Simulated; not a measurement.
Starting structure for F on the 1x1 (0001) surface of hcp Ru, one in a 3x3 cell, started at the site 'hollow Ru-Ru-Ru'.

```xyz
37
Lattice="8.1642 0.0000 0.0000 -4.0821 7.0704 0.0000 0.0000 0.0000 25.5000" Properties=species:S:1:pos:R:3 pbc="T T T"
Ru     1.3607     0.7856     9.5965
Ru     0.0000     3.1424     9.5965
Ru    -1.3607     5.4992     9.5965
Ru     4.0821     0.7856     9.5965
Ru     2.7214     3.1424     9.5965
Ru     1.3607     5.4992     9.5965
Ru     6.8035     0.7856     9.5965
Ru     5.4428     3.1424     9.5965
Ru     4.0821     5.4992     9.5965
Ru     0.0000     1.5712    11.6704
Ru    -1.3607     3.9280    11.6704
Ru    -2.7214     6.2848    11.6704
Ru     2.7214     1.5712    11.6704
Ru     1.3607     3.9280    11.6704
Ru     0.0000     6.2848    11.6704
Ru     5.4428     1.5712    11.6704
Ru     4.0821     3.9280    11.6704
Ru     2.7214     6.2848    11.6704
Ru     1.3607     0.7856    13.8296
Ru     0.0000     3.1424    13.8296
Ru    -1.3607     5.4992    13.8296
Ru     4.0821     0.7856    13.8296
Ru     2.7214     3.1424    13.8296
Ru     1.3607     5.4992    13.8296
Ru     6.8035     0.7856    13.8296
Ru     5.4428     3.1424    13.8296
Ru     4.0821     5.4992    13.8296
Ru     0.0000     1.5712    15.9035
Ru    -1.3607     3.9280    15.9035
Ru    -2.7214     6.2848    15.9035
Ru     2.7214     1.5712    15.9035
Ru     1.3607     3.9280    15.9035
Ru     0.0000     6.2848    15.9035
Ru     5.4428     1.5712    15.9035
Ru     4.0821     3.9280    15.9035
Ru     2.7214     6.2848    15.9035
F      0.0000     0.0000    17.2635
```

Computed with PBE (plane waves to 420 eV, PAW).

Model: 37-atom slab, 6.3 Å thick at the start under the adsorbate (thin: gaps and levels are the slab's own), 4x4x1 mesh, Fermi-Dirac 0.1 eV, dipole correction, 18 atoms held, the rest relaxed; start symmetry kept, larger cells not searched; no spin, no spin-orbit, no U, no dispersion correction. Held atoms (counted from 1): 1, 2, 3, 4, 5, 6, 7, 8, 9, 10, 11, 12, 13, 14, 15, 16, 17, 18.

Q: Which atoms move most when this structure relaxes, how far, and what energy is gained?

A: the energy falls by 0.48 eV. At the end it is bonded to 3 Ru. In PBE it is, or lies within 0.03 eV of, the lowest of the starts that converged. Moves over a fifth of the largest (Å, atoms counted from 1):

```
atom    Δx    Δy    Δz
----  ----  ----  ----
F37   0.00  0.00  0.30
```

Path of the relaxation:

```csv
step,E − E_final (eV),largest force component (eV/Å)
1,0.479,3.368
2,0.095,1.244
3,0.045,0.543
4,0.001,0.135
5,0.000,0.004
6,0.000,0.004
```
